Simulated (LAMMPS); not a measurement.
Symmetric tilt boundaries about [1-10] in Ni3Al (L1_2) at 0 K, each the lowest of many starting structures.

Computed with classical force field (static), pair style meam, file MoCoNiVFeAlCr_2nn.meam (LAMMPS).

```tsv
rotation (°)	energy	Σ	excess volume	plane
38.9	1.19 J/m²	9	0.14 Å	(114)
70.5	1.13 J/m²	3	0.20 Å	(112)
130	1.20 J/m²	11	0.26 Å	(332)
```

Caution (row 38.9): the lowest energy was reached by under three starts, so a lower structure may have been missed.
